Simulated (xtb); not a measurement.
xtb 6.7.1, GFN1-xTB: Sn(OMe)2(tBu)2 (C[O][Sn]([O]C)([C](C)(C)C)[C](C)(C)C), 37 atoms. The geometry is a generated start, not checked to be a minimum at this level.

| Property | Result |
|---|---|
| method | GFN1-xTB |
| --acc | 1 (default) |
| --etemp (K) | 300 (default) |
| detailed input (--input) | none: ANC optimiser, Lindh (1995) Hessian, microcycle=20, maxdispl=1.0, hlow=0.01 (default) |
| basis functions | 106 |
| valence electrons | 80 |

The structure is relaxed from this start with --opt LEVEL for the levels crude, sloppy, loose, lax, normal, tight, vtight, extreme, once each. Up to the end of the extreme run atoms move by at most 1.5 Å along an axis.

Choose the cheapest level whose final energy lies within 1 meV of that of extreme.

vtight: 131 cycles against 145, ending 0.035 meV above.

```json
[
 {"level": "crude", "cycles": "6", "energy above the extreme run (meV)": "120", "gradient norm (eV/Å)": "0.32"},
 {"level": "sloppy", "cycles": "16", "energy above the extreme run (meV)": "22", "gradient norm (eV/Å)": "0.31"},
 {"level": "loose", "cycles": "21", "energy above the extreme run (meV)": "14", "gradient norm (eV/Å)": "0.11"},
 {"level": "lax", "cycles": "22", "energy above the extreme run (meV)": "14", "gradient norm (eV/Å)": "0.042"},
 {"level": "normal", "cycles": "44", "energy above the extreme run (meV)": "7.8", "gradient norm (eV/Å)": "0.010"},
 {"level": "tight", "cycles": "71", "energy above the extreme run (meV)": "1.3", "gradient norm (eV/Å)": "0.017"},
 {"level": "vtight", "cycles": "131", "energy above the extreme run (meV)": "0.035", "gradient norm (eV/Å)": "0.0098"},
 {"level": "extreme", "cycles": "145", "energy above the extreme run (meV)": "—", "gradient norm (eV/Å)": "0.0019"}
]
```
